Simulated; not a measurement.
**Step by step: formation energy of ZrSe2 (CdI2 type, P-3m1) from the elements**

This concerns the formation energy of ZrSe2 (CdI2 type, P-3m1) from the elements. Reaction: Zr (hcp) + 2 Se (P3₁21) → ZrSe2 (CdI2 type). The sign is products less reactants. The value is per atom of the solid.

ZrSe2 (CdI2 type, P-3m1), 3 atoms in the cell; with PBE and 0.05 eV Fermi-Dirac smearing some levels are partly filled, which a small gap also allows; the real crystal is a semiconductor. Conventional cell: a = 3.735 Å, b = 3.735 Å, c = 6.032 Å, α = 90.00°, β = 90.00°, γ = 120.00°.

Method: PAW, neutral cells at 0 K with nuclei at rest, on structures from PBE+D3(BJ). The program runs with its default PAW set. Other levels take these structures. The lattices are those relaxed with PBE+D3(BJ), so at other levels the solids can be strained, which adds to the spread. A dispersion term (D3(BJ), or D4 for r2SCAN) was computed beside these levels and is taken off wherever the name lacks it.

Total energies of the cells in eV, at zero smearing width. They compare only within one column; the weights balance every element.

| cell | atoms | weight | PBE | LDA |
|---|---|---|---|---|
| ZrSe2 (CdI2 type) | 3 | +2 | -15125.99919 | -14848.01583 |
| Zr (hcp) | 2 | −1 | -8367.64810 | -8154.91374 |
| Se (P3₁21) | 3 | −4/3 | -16407.14960 | -16149.75143 |

PBE: 2 × (-15125.99919) − (-8367.64810) − 4/3 × (-16407.14960) = -8.151 eV; dividing by 6 atoms gives -1.36 eV/atom.

LDA: 2 × (-14848.01583) − (-8154.91374) − 4/3 × (-16149.75143) = -8.116 eV; dividing by 6 atoms gives -1.35 eV/atom.

What follows from the PBE value: A formula unit of ZrSe2 has 3 atoms, so it forms with -1.3585 × 3 = -4.075 eV, or -393.2 kJ/mol at 96.485 kJ/mol per eV.
